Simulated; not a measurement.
H on the unreconstructed (0001) surface of MoP (top plane Mo), one in a 1x1 cell, energies for each (9.1 Å²). Energies are against ½ H2(g), without zero-point or thermal terms; each row is named by its start.

Level of theory: PBE (plane waves to 420 eV, PAW).

Slab: 8 atoms, 9.4 Å thick at the start under the adsorbate (thin: gaps and levels are the slab's own); k 10x10x1, smearing 0.1 eV, dipole-corrected; 3 atoms held, the rest relaxed; held to the start's symmetry, so lower structures may exist; no spin, no spin-orbit, no U, no dispersion correction.

Negative values mean binding.

```tsv
starting site	E_ads (eV)	height (Å)	nearest host atom (Å)	bonded to	Δ work function (eV)	lateral drift (Å)
top Mo	[?]	1.72	Mo 1.72	Mo	2.91	0.0
over P at depth 1.4 Å	-0.58	0.93	Mo 2.09	Mo	[?]	0.0
hollow Mo-Mo-Mo	-0.80	0.81	Mo 2.04	Mo	0.28	0.0
bridge Mo-Mo (span 3.2 Å)	-0.80	0.81	Mo 2.04	Mo	0.28	0.9
```

Complete the blanks.


- top Mo, E_ads (eV): 0.16
- over P at depth 1.4 Å, Δ work function (eV): 0.24
